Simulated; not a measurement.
Take BAs in the zinc blende structure (space group F-43m, No. 216; a = 4.768 Å) as the base.

It is then changed as follows: a hydrostatic pressure of 15 GPa.

Levels (PAW): PBEsol (420 eV, scalar-relativistic without spin-orbit coupling); r2SCAN (500 eV, spin-orbit coupling left out); HSE06 (420 eV, no SOC).

One geometry, relaxed with PBEsol, under each level:

Notes on the quantities. hole mass: degenerate bands, along [100].

| level | band gap | lowest conduction level above the VBM at special points | electron mass | hole mass | pressure |
|---|---|---|---|---|---|
| PBEsol | 0.99 eV | X 1.23 eV; U 1.89 eV; K 1.89 eV; L 3.23 eV | 1.1 mₑ along k, 0.21 mₑ across (off the special points) | 0.21, 0.21, 0.26 mₑ (at Γ) | 15.00 GPa |
| r2SCAN | 1.27 eV | X 1.48 eV; U 2.23 eV; K 2.23 eV; L 3.57 eV | 1.1 mₑ along k, 0.20 mₑ across (off the special points) | 0.20, 0.20, 0.25 mₑ (at Γ) | 17.07 GPa |
| HSE06 | 1.73 eV | X 1.93 eV; U 2.70 eV; K 2.70 eV; Γ 4.25 eV | – | – | – |

Single points use the geometry relaxed with PBEsol. Their cutoffs differ, which shifts pressures a little. HSE06 gaps are upper bounds (no full band path), and L was not computed with HSE06. Load acts through the strain it causes; cell and atoms are relaxed under it. Masses are band curvatures over ±0.01 Å⁻¹ around the edge. Along k means along the line from Γ to the band edge. No phonon test of stability was made. Competing high-pressure phases were not computed.
